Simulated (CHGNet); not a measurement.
**Antifluorite K2S**

These are the machine-learned potential CHGNet-r²SCAN (trained on r²SCAN data) values and carry that method's errors.

Cell (relaxed at this level):

```
K2S
1.0
    0.00000     3.70339     3.70339
    3.70339     0.00000     3.70339
    3.70339     3.70339     0.00000
K S
2 1
Direct
  0.25000   0.25000   0.25000
  0.75000   0.75000   0.75000
  0.00000   0.00000   0.00000
```

| Quantity | Value |
|---|---|
| lattice constant a | 7.407 Å |
| volume per atom | 33.86 Å³/atom |

Measured, for comparison: lattice constant a 7.391 Å, equilibrium volume per atom 33.65 Å³/atom (temperature not stated, no zero-point or thermal correction; as tabulated in Syrotyuk et al. (2015), arXiv:1510.06546). Computed (rounded) less measured: lattice constant a +0.2 %, equilibrium volume per atom +0.6 %.

A machine-learned potential is trained on density-functional data: it inherits that level's misses and adds fitting errors of its own.
